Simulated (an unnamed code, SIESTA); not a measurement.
A SIESTA input for a self-consistent single point of BaSnO₃ (P1, 5 atoms in the cell) (DFT, GGA PBE, numerical atomic orbitals DZP, PseudoDojo PBE standard norm-conserving potentials (rewritten from UPF to PSML)):

```
# files in the folder: Ba.psml Sn.psml O.psml (PseudoDojo PBE standard)
SystemName  BaSnO3
SystemLabel BaSnO3

NumberOfAtoms                5
NumberOfSpecies              3
%block ChemicalSpeciesLabel
  1 56 Ba
  2 50 Sn
  3 8 O
%endblock ChemicalSpeciesLabel
LatticeConstant              4.142227 Ang
%block LatticeVectors
     1.000000000    0.000000000    0.000000000
     0.000000000    1.000000000    0.000000000
     0.000000000    0.000000000    1.000000000
%endblock LatticeVectors
AtomicCoordinatesFormat      Bohr
%block AtomicCoordinatesAndAtomicSpecies
     3.978266877    3.971362868    3.881368094  1
    -0.012696488    0.034684426    0.045181338  2
     0.011827616    3.747068681    0.037862462  3
     3.908624057   -0.029408573   -0.018559416  3
    -0.058347486    0.103959346    3.881822099  3
%endblock AtomicCoordinatesAndAtomicSpecies

XC.functional                GGA
XC.authors                   PBE
PAO.BasisSize                DZP
PAO.EnergyShift              0.01 Ry
MeshCutoff                   400 Ry
%block kgrid.MonkhorstPack
    4   0   0  0.0
    0   4   0  0.0
    0   0   4  0.0
%endblock kgrid.MonkhorstPack
OccupationFunction           FD
ElectronicTemperature        0.05 eV

MaxSCFIterations             150
SCF.Mixer.Method             Broyden
SCF.Mixer.Weight             0.2
SCF.Mixer.History            8
SCF.DM.Tolerance             1.0E-05
Diag.ParallelOverK           true
WriteForces                  true
```

Translate this input to the unnamed code.

This is the input that was run; spellings and numerical settings could be chosen otherwise.

Unnamed-code input:
```yaml
crystal:
  lattice:
    - [4.14222700, 0.00000000, 0.00000000]
    - [0.00000000, 4.14222700, 0.00000000]
    - [0.00000000, 0.00000000, 4.14222700]
  atoms:
    - { symbol: Ba, position: [0.50823100, 0.50734900, 0.49585200] }
    - { symbol: Sn, position: [-0.00162200, 0.00443100, 0.00577200] }
    - { symbol: O, position: [0.00151100, 0.47869500, 0.00483700] }
    - { symbol: O, position: [0.49933400, -0.00375700, -0.00237100] }
    - { symbol: O, position: [-0.00745400, 0.01328100, 0.49591000] }
kpoints:
  mp_grid: { grid: [4, 4, 4] }
hamiltonian:
  xc: pbe
  pseudopotentials: { paw: { folder: ./paw }, kind: paw }
scf:
  occupations: { method: fermi_dirac, width: 0.05 eV }
output:
  forces: true
  eigenvalues: true
  stress: true
```

Basis settings and potentials, where a program has them, do not carry over. This input uses DFT, PBE, plane waves, PAW files.

The starting cell comes from a database of computed structures (which also holds hypothetical and non-ambient phases and stackings), without a prior relaxation at this level. Its lattice was rescaled by a random factor within 2.5 % of one. For this run, on top of that: atoms moved at random.
